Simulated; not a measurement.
# A computed series for NaCl: response to strain

The reference is NaCl in the rock salt structure (space group Fm-3m, No. 225; a = 5.696 Å). Axes: x, y, z lie along the cube axes.

Strains are applied to the cell and any free atomic positions relax; under biaxial strain the out-of-plane vector relaxes too; under stress the whole cell relaxes.

Levels (PAW): PBE (420 eV, no SOC); r2SCAN (500 eV, no SOC).

The base cell above is that of PBE; each level relaxes its own structures.

```json
[
 {"case": "biaxial strain −4.78 %, plane normal [001], relaxed out of plane", "band gap, PBE": "5.25 eV", "band gap, r2SCAN": "6.30 eV"},
 {"case": "biaxial strain −2.54 %, plane normal [001], relaxed out of plane", "band gap, PBE": "5.12 eV", "band gap, r2SCAN": "6.14 eV"},
 {"case": "biaxial strain +0.52 %, plane normal [001], relaxed out of plane", "band gap, PBE": "4.97 eV", "band gap, r2SCAN": "5.93 eV"},
 {"case": "biaxial strain +0.99 %, plane normal [001], relaxed out of plane", "band gap, PBE": "4.94 eV", "band gap, r2SCAN": "5.90 eV"},
 {"case": "biaxial strain +3.98 %, plane normal [001], relaxed out of plane", "band gap, PBE": "4.77 eV", "band gap, r2SCAN": "5.70 eV"},
 {"case": "biaxial strain −1.69 %, plane normal [111], relaxed out of plane", "band gap, PBE": "5.03 eV", "band gap, r2SCAN": "6.01 eV"},
 {"case": "isotropic strain +1.82 %", "band gap, PBE": "4.80 eV", "band gap, r2SCAN": "5.75 eV"},
 {"case": "strain tensor (xx, yy, zz, yz, xz, xy) = (−0.50, −0.09, −0.04, +1.01, +0.12, +0.80) %", "band gap, PBE": "4.97 eV", "band gap, r2SCAN": "5.95 eV"},
 {"case": "tensor shear ε_xy = −2.47 %", "band gap, PBE": "4.89 eV", "band gap, r2SCAN": "5.86 eV"},
 {"case": "strain tensor (xx, yy, zz, yz, xz, xy) = (−1.18, +1.18, +0.23, −1.07, +0.38, −0.26) %", "band gap, PBE": "4.94 eV", "band gap, r2SCAN": "5.91 eV"},
 {"case": "uniaxial stress, 0.5 GPa compression along z", "band gap, PBE": "5.02 eV", "band gap, r2SCAN": "5.99 eV"},
 {"case": "uniaxial stress, 2 GPa compression along z", "band gap, PBE": "5.06 eV", "band gap, r2SCAN": "6.04 eV"}
]
```

PBE lies below r2SCAN in every row, by about 1 eV. Near ties aside, they put the cases in the same order.

Stability under load was not tested beyond the relaxation.
